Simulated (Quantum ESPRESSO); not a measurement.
Worked example: zone-centre phonon calculation of ZnNi (P4/mmm, 2 atoms in the cell) in Quantum ESPRESSO.

Method: LDA (PZ), PSlibrary PAW (LDA) pseudopotentials (plane waves; Quantum ESPRESSO).

```yaml
crystal:
  lattice:
    - [2.71006, 0.00000, 0.00000]
    - [0.00000, 2.71006, 0.00000]
    - [0.00000, 0.00000, 3.19786]
  atoms:
    - { symbol: Zn, position: [0.50000, 0.50000, 0.50000] }
    - { symbol: Ni, position: [0.00000, 0.00000, 0.00000] }
```

Reference input (self-consistent single point, DFT, LDA (PZ), plane waves, PSlibrary PAW (LDA) pseudopotentials): ecutwfc = 50 Ry; ecutrho = 300 Ry; occupations = smearing; smearing = fermi-dirac; degauss = 0.0073499 Ry; potentials = {Zn: Zn.pz-dn-kjpaw_psl.1.0.0.UPF, Ni: Ni.pz-n-kjpaw_psl.1.0.0.UPF}; K_POINTS = automatic 8 8 7 0 0 0; conv_thr = 1e-09 Ry; mixing_beta = 0.5. This run's input differs from it in these lines:

```diff
@@ -19,3 +19,3 @@
 &electrons
- conv_thr = 1.0d-9,
+ conv_thr = 7.3e-13,
  mixing_beta = 0.5,
```

Step 2 (ph.x):

```fortran
phonons at the zone centre
&inputph
 prefix = 'ZnNi',
 outdir = './out',
 tr2_ph = 1.0d-14,
 fildyn = 'dyn.G',
/
0.0 0.0 0.0
```

Step 3 (dynmat.x):

```fortran
&input
 fildyn = 'dyn.G',
 asr = 'crystal',
/
```

The program printed (abridged):

Output of step 1:

```
     Self-consistent Calculation

     iteration #  1     ecut=    50.00 Ry     beta= 0.50

     total energy              =    -419.02745957 Ry
     estimated scf accuracy    <       0.33126287 Ry

     iteration #  2     ecut=    50.00 Ry     beta= 0.50

     total energy              =    -418.96805916 Ry
     estimated scf accuracy    <       2.50750746 Ry

     iteration #  3     ecut=    50.00 Ry     beta= 0.50

     total energy              =    -419.22638585 Ry
     estimated scf accuracy    <       0.00526593 Ry

   [... 9 blocks of this kind left out ...]

     iteration # 13     ecut=    50.00 Ry     beta= 0.50

     total energy              =    -419.22925292 Ry
     estimated scf accuracy    <          1.1E-12 Ry

     iteration # 14     ecut=    50.00 Ry     beta= 0.50
     End of self-consistent calculation

     the Fermi energy is    13.0841 ev

!    total energy              =    -419.22925292 Ry
     estimated scf accuracy    <          9.8E-14 Ry
     smearing contrib. (-TS)   =      -0.00207314 Ry
     internal energy E=F+TS    =    -419.22717977 Ry

     convergence has been achieved in  14 iterations

     Forces acting on atoms (cartesian axes, Ry/au):

     atom    1 type  1   force =     0.00000000    0.00000000    0.00000000
     atom    2 type  2   force =     0.00000000    0.00000000    0.00000000

     Total force =     0.000000     Total SCF correction =     0.000000

          total   stress  (Ry/bohr**3)                   (kbar)     P=     -116.84
  -0.00082379   0.00000000   0.00000000         -121.18        0.00        0.00
   0.00000000  -0.00082379   0.00000000            0.00     -121.18        0.00
   0.00000000   0.00000000  -0.00073526            0.00        0.00     -108.16

   JOB DONE.
```

Output of step 2:

```
     Reading xml data from directory:

     ./out/ZnNi.save/
     file Zn.pz-dn-kjpaw_psl.1.0.0.UPF: wavefunction(s)  4S 3D renormalized
     file Ni.pz-n-kjpaw_psl.1.0.0.UPF: wavefunction(s)  4S 3D renormalized

     G-vector sticks info
     --------------------
     sticks:   dense  smooth     PW     G-vecs:    dense   smooth      PW
     Sum         621     421    137                13877     7607    1407

     Reading collected, re-writing distributed wavefunctions in ./out/

     Number and degeneracy of irreps per q-point
       N         xq(1)         xq(2)         xq(3)   N irreps
       1   0.000000000   0.000000000   0.000000000       4
        1   1   2   2

     Calculation of q =    0.0000000   0.0000000   0.0000000

     phonons at the zone centre

   [... lines left out ...]
     Shape of augmentation charge: PSQ
     Using radial grid of 1195 points,  6 beta functions with:
     Q(r) pseudized with 0 coefficients

     Mode symmetry, D_4h(4/mmm) point group:

     Atomic displacements:
     There are    4 irreducible representations

     Representation     1      1 modes -  To be done

     Representation     2      1 modes -  To be done

     Representation     3      2 modes -  To be done

     Representation     4      2 modes -  To be done

     Alpha used in Ewald sum =   2.8000
     Representation #   1 mode #   1

     Self-consistent Calculation

      iter #   1   av.it.:   6.9
      thresh= 1.000E-02 alpha_mix =  0.700 |ddv_scf|^2 =  1.053E-04

      iter #   2   av.it.:  10.0
      thresh= 1.026E-03 alpha_mix =  0.700 |ddv_scf|^2 =  1.228E-05

   [... 3 blocks of this kind left out ...]

      iter #   6   av.it.:   9.9
      thresh= 2.994E-07 alpha_mix =  0.700 |ddv_scf|^2 =  5.023E-15
     End of self-consistent calculation

     Convergence has been achieved

     Representation #   2 mode #   2

   [... 2 blocks of this kind left out ...]

     Self-consistent Calculation

      iter #   1   av.it.:   6.8
      thresh= 1.000E-02 alpha_mix =  0.700 |ddv_scf|^2 =  1.318E-05

      iter #   2   av.it.:  10.8
      thresh= 3.631E-04 alpha_mix =  0.700 |ddv_scf|^2 =  2.986E-07

   [... 3 blocks of this kind left out ...]

      iter #   6   av.it.:  11.1
      thresh= 9.198E-08 alpha_mix =  0.700 |ddv_scf|^2 =  3.954E-16

     End of self-consistent calculation

     Convergence has been achieved

     Number of q in the star =    1
     List of q in the star:
          1   0.000000000   0.000000000   0.000000000

     Diagonalizing the dynamical matrix

     q = (    0.000000000   0.000000000   0.000000000 )

   [... lines left out ...]
     freq (    5) =       6.281012 [THz] =     209.512021 [cm-1]
     freq (    6) =       7.314852 [THz] =     243.997182 [cm-1]
 **************************************************************************

     Mode symmetry, D_4h(4/mmm) point group:

     freq (   1-   2) =        -11.2  [cm-1]   --> E_u  X_5' M_5'  I
     freq (   3-   3) =         -1.7  [cm-1]   --> A_2u X_4' M_4'  I
     freq (   4-   5) =        209.5  [cm-1]   --> E_u  X_5' M_5'  I
     freq (   6-   6) =        244.0  [cm-1]   --> A_2u X_4' M_4'  I
   JOB DONE.
```

Output of step 3:

```
     diagonalizing the dynamical matrix ...

 q =      0.00000000     0.00000000     0.00000000
 **************************************************************************
     freq (    1) =      -0.000000 [THz] =      -0.000002 [cm-1]
 (  0.000000   0.000000     0.000000   0.000000    -0.707107   0.000000   )
 (  0.000000   0.000000     0.000000   0.000000    -0.707107   0.000000   )
     freq (    2) =       0.000000 [THz] =       0.000002 [cm-1]
 (  0.113114   0.000000     0.698001  -0.000000     0.000000   0.000000   )
 (  0.113114   0.000000     0.698001  -0.000000     0.000000   0.000000   )
     freq (    3) =       0.000000 [THz] =       0.000003 [cm-1]
 (  0.698001  -0.000000    -0.113114   0.000000     0.000000   0.000000   )
 (  0.698001  -0.000000    -0.113114   0.000000     0.000000   0.000000   )
     freq (    4) =       6.280932 [THz] =     209.509330 [cm-1]
 ( -0.668030   0.000000     0.000000   0.000000     0.000000   0.000000   )
 (  0.744135   0.000000     0.000000   0.000000     0.000000   0.000000   )
     freq (    5) =       6.280932 [THz] =     209.509330 [cm-1]
 ( -0.000000   0.000000    -0.668030   0.000000     0.000000   0.000000   )
 ( -0.000000   0.000000
     Polarizability (A^3 units)
     multiply by 1.000000 for Clausius-Mossotti correction
         0.000000    0.000000    0.000000
         0.000000    0.000000    0.000000
         0.000000    0.000000    0.000000

     IR activities are in (D/A)^2/amu units

# mode   [cm-1]    [THz]      IR
    1     -0.00   -0.0000    0.0000
    2      0.00    0.0000    0.0000
    3      0.00    0.0000    0.0000
    4    209.51    6.2809    0.0000
    5    209.51    6.2809    0.0000
    6    244.00    7.3151    0.0000

   JOB DONE.
```

The run converged in 14 iterations. 

Summary of the result:
```
Property                                                                   Value
--------------------------------------------------------  ----------------------
Free energy E − TS                                                 -5703.9046 eV
Fermi level (on the code's own zero)                                    13.08 eV
Pressure                                                              -11.68 GPa
Zone-centre frequencies (cm⁻¹; negative means imaginary)  0, 0, 0, 210, 210, 244
```

The starting cell comes from a database of computed structures (which also holds hypothetical and non-ambient phases and stackings), without a prior relaxation at this level. Its lattice was rescaled by up to half a per cent. Spin polarisation is off. With a pressure of about -12 GPa the cell is away from its equilibrium volume at this level.
